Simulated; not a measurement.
## Zn under a change: biaxial strain +2.50 %, plane normal [001], relaxed out of plane

Consider Zn in the hcp (Mg type) structure (space group P6_3/mmc, No. 194; a = 2.613 Å, c = 4.781 Å; relaxed with 0.1 eV smearing). Axes: x lies along a and z along c of the hexagonal cell.

It is then changed as follows: tensile biaxial strain of 2.50 % in the plane normal to [001], as in epitaxy on a mismatched substrate; the out-of-plane cell vector and the atoms relax.

All numbers come from PBEsol/PAW, spin-orbit coupling left out. k-mesh 25×25×12 (Γ-centred); smearing 0.1 eV (Fermi–Dirac), for the changed cell.

- Space group = P6_3/mmc (No. 194) (base P6_3/mmc (No. 194))
- Shortest interatomic distance = 2.678 Å (base 2.613 Å)
- Pressure (mean of the normal stresses, compression positive) = -1.0 GPa (base 0.0 GPa)
- Band gap = zero (base zero)
- Out-of-plane strain = -4.87 %
- Ratio −ε⊥/ε∥ = 1.95
- Mean in-plane stress (compression positive) = -1.4 GPa

Final structure (turned so that z lies along the plane normal):

```
CELL_PARAMETERS angstrom
      2.67825     0.00000     0.00000
      1.33913     2.31943     0.00000
      0.00000     0.00000     4.54858
ATOMIC_POSITIONS crystal
  Zn 0.66667 0.66667 0.75000
  Zn 0.33333 0.33333 0.25000
```

The axial ratio of Zn is soft and depends strongly on k-mesh and smearing: the unstrained cell relaxes to a = 2.636 Å, c = 4.657 Å on a 20×20×10 mesh with 0.05 eV smearing, against a = 2.613 Å, c = 4.781 Å on the 25×25×13 mesh with 0.1 eV used for the base here. The out-of-plane strain, its ratio to the in-plane strain and the stress are therefore rough.

No phonon test of stability was made.
